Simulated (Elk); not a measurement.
A self-consistent single point of Ti3Si (Fm-3m, 4 atoms in the cell) with Elk.

Method: PBEsol, all-electron FP-LAPW, Elk's shipped species files, APW+lo basis with extra local orbitals in Elk 10.2.4.

The change in words: lattice scaled by 0.98. Reference geometry:
```yaml
crystal:
  lattice:
    - [0.00000, 3.21353, 3.21353]
    - [3.21353, 0.00000, 3.21353]
    - [3.21353, 3.21353, 0.00000]
  atoms:
    - { symbol: Ti, position: [0.75000, 0.75000, 0.75000] }
    - { symbol: Ti, position: [0.25000, 0.25000, 0.25000] }
    - { symbol: Ti, position: [0.00000, 0.00000, 0.00000], spin: 1.0 }
    - { symbol: Si, position: [0.50000, 0.50000, 0.50000] }
```
(The spins are starting values, not results.)

Reference input (self-consistent single point, DFT, PBEsol, all-electron FP-LAPW, Elk's shipped species files, APW+lo basis with extra local orbitals): xctype = 22; spinpol = true; rgkmax = 8; stype = 3; swidth = 0.00183747 Ha; ngridk = 7 7 7; reducebf = 0.5; gmaxvr = 16 1/bohr; nxlo = 2; lorbcnd = true; lmaxi = 3; nempty = 12 per atom. This run's input differs from it in these lines:

```diff
@@ -37,3 +37,3 @@
 scale
-  8.588085484
+  8.416322759
```

Output (repeated stretches shortened):

```
│ Self-consistent loop started │
│ Loop number : 1 │
 total energy                :     -2849.08581626
 total moment                :    1.510128114
│ Loop number : 2 │
 total energy                :     -2849.14851993
 total moment                :    1.511744372
RMS change in Kohn-Sham potential (target) :    2.300749610     (  0.1000000000E-05)
Absolute change in total energy (target)   :   0.6270366139E-01 (  0.1000000000E-03)
│ Loop number : 3 │
 total energy                :     -2853.64105709
 total moment                :    1.054905442
RMS change in Kohn-Sham potential (target) :    1.947825159     (  0.1000000000E-05)
   [... lines left out ...]
│ Loop number : 23 │
 total energy                :     -2848.28143381
 total moment                :    1.322309241
RMS change in Kohn-Sham potential (target) :   0.1123289345E-05 (  0.1000000000E-05)
Absolute change in total energy (target)   :   0.2912656782E-08 (  0.1000000000E-03)
│ Loop number : 24 │
 total energy                :     -2848.28144399
 total moment                :    1.322356222
RMS change in Kohn-Sham potential (target) :   0.8511099913E-06 (  0.1000000000E-05)
Absolute change in total energy (target)   :   0.1017530394E-04 (  0.1000000000E-03)
Convergence targets achieved

│ Loop number : 25 │

Energies :
 Fermi                       :     0.334714152091
 xc effective B-field        :    -0.133395740850E-01
 external B-field            :      0.00000000000
 total energy                :     -2848.28142783
 (external B-field energy excluded from total)

Density of states at Fermi energy :    123.9395969
 (states/Hartree/unit cell)

Estimated indirect band gap :   0.7261202629E-03
 from k-point     19 to k-point     14
Estimated direct band gap   :   0.2141205899E-02
 at k-point      8

Charges :
 core                        :    40.00000000
 valence                     :    40.00000000
 interstitial                :    6.379583172
 muffin-tins (core leakage)
  species :    1 (Ti)
   atom    1                 :    20.44680103     (  0.5783853396E-09)
   [... lines left out ...]

Moments :
 interstitial                :   0.2865451032
 muffin-tins
  species :    1 (Ti)
   atom    1                 :   0.1821017375
   atom    2                 :   0.1821017375
   atom    3                 :   0.6886177826
  species :    2 (Si)
   atom    1                 :  -0.1712212503E-01
 total in muffin-tins        :    1.035699133
 total moment                :    1.322244236

│ Self-consistent loop stopped │
```

The run converged in 25 iterations. The count includes the last loop, which Elk runs after its targets are met. Against the reference run the free energy goes down by 49.5 meV/atom and the size of the net moment moves little (0.35 to 0.33 μB/atom).

The starting cell comes from a database of computed structures (which also holds hypothetical and non-ambient phases and stackings), without a prior relaxation at this level. Its lattice was rescaled by a random factor within 2.5 % of one. For this run, on top of that: lattice scaled by 0.98. The starting moment sat on one of the three Ti atoms, and all three ended with parallel moments; antiparallel orders between them were not tried. Values depend on the basis (sphere radii, cutoffs, local orbitals), which need not be converged. The log's line on a gap gives a spacing of levels on this mesh, which the program prints for metals too.

Cost on one core of a shared machine: roughly 2 min.
